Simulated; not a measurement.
Start of a relaxation of hexagonal La2O3 (0 0 1) on silicon (1 1 1) (film strained to the substrate, faces as cut), prepared with a machine-learned potential:

```xyz
20
Lattice="3.8679 0.0000 0.0198 1.9339 3.3497 0.0573 -0.1813 -0.7328 28.6134" Properties=species:S:1:pos:R:3 pbc="T T T"
Si     2.4274     3.1008     1.9823
Si     4.3584     1.9787     1.1981
Si     2.4304     0.8957     5.1340
Si     2.4341     3.1349     4.3690
Si     4.3476     1.9707     8.3088
Si     2.4167     0.8687     7.4934
Si     0.4570    -0.3574    11.4123
Si     4.3297     1.8942    10.6706
Si     2.3568     0.5849    14.6107
Si     0.4333    -0.4778    13.8015
La     2.2563     0.1397    20.5642
La     4.2201     1.4517    17.4148
O      2.2722     2.4081    19.0256
O      2.2992     0.4014    16.4635
O      4.1873     1.2417    21.3132
La     2.2319     0.0890    27.0071
La     4.1746     1.2014    23.8736
O      2.2297     2.2980    25.4486
O      2.2434     0.0934    23.1258
O      4.1694     1.2090    27.9388
```

All values below come from PBE (plane waves to 420 eV, PAW). Scalar-relativistic, without spin–orbit coupling; the runs are not spin-polarised. Its k-point mesh 7×7×1, Fermi–Dirac width 0.05 eV.

Held fixed: cell quantities a, b, gamma; free forces relaxed under 0.04 eV/Å.

Q: What does it relax into, and how much energy is released?

A: The energy falls by 0.656 eV, and the end has space group Cm.

```xyz
20
Lattice="3.8679 0.0000 0.0221 1.9338 3.3493 0.0773 -0.1617 -0.5641 28.1041" Properties=species:S:1:pos:R:3 pbc="T T T"
Si     2.4148     3.0613     1.9204
Si     4.3529     1.9589     1.1990
Si     2.3971     0.7665     5.0057
Si     2.4014     3.0145     4.2884
Si     4.3129     1.8202     8.1760
Si     2.3835     0.7190     7.3724
Si     0.4270    -0.4756    11.2380
Si     4.2992     1.7724    10.5427
Si     2.3430     0.5779    14.3498
Si     0.4132    -0.5243    13.6059
La     2.3091     0.4588    20.2066
La     4.2604     1.6373    17.1996
O      2.3186     2.7260    18.5796
O      2.3330     0.5432    16.0715
O      4.2388     1.5613    20.9497
La     2.2734     0.3340    26.4540
La     4.2246     1.5113    23.4465
O      2.2812     2.5943    25.1304
O      2.2948     0.4088    22.7053
O      4.2011     1.4290    27.5811
```
